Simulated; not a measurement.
Consider V2GeC (space group P6_3/mmc, No. 194; a cell from a computed database, its experimental status unchecked).

```xyz
8
Lattice="2.9690 0.0000 0.0000 -1.4845 2.5712 0.0000 0.0000 0.0000 12.0869" Properties=species:S:1:pos:R:3 pbc="T T T"
V      1.4845     0.8571     7.1087
V      0.0000     1.7141     4.9781
V      0.0000     1.7141     1.0653
V      1.4845     0.8571    11.0216
Ge     1.4845     0.8571     3.0217
Ge     0.0000     1.7141     9.0651
C      0.0000     0.0000     6.0434
C      0.0000     0.0000     0.0000
```

Calculations: PBEsol (plane waves to 420 eV, PAW, without spin-orbit coupling).

For the base:

- Lattice parameter a = 5.611 bohr
- Band gap = zero

Modification: cell and atoms relaxed at a pressure of 0.7 GPa.

Q: Estimate the effect on the lattice parameter a.

A: The lattice parameter a falls by 0.007 bohr to 5.604 bohr.

Q: Predict the new band gap.

A: The band gap remains zero.

Load acts through the strain it causes; cell and atoms are relaxed under it. Whether these cells are dynamically stable was not tested. Seeded moments were not kept for the base. All final runs are without spin polarisation.

The program is a quantum-chemistry and plane-wave code.
